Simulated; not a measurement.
# InF3 (R-3c, No. 167; structure not from a measured cell): properties by level of theory

```tsv
level (code)	lattice constant a (Å)	c axis length (Å)
LDA	5.084	14.563
PBE	?	14.567
PBE-D4	?	14.735
r²SCAN-D4	?	14.668
```

Fill in the missing entries.


- PBE, lattice constant a (Å): 5.589
- PBE-D4, lattice constant a (Å): 5.312
- r²SCAN-D4, lattice constant a (Å): 5.209

Caveats: the relaxation could not lower the start's symmetry, so the cell can be a saddle point above a distorted one (LDA, PBE, PBE-D4, r²SCAN-D4). The program's density-functional and Hartree–Fock values are scalar-relativistic unless marked +SOC, with PAW data made under PBE.

Computed values are for the static lattice.
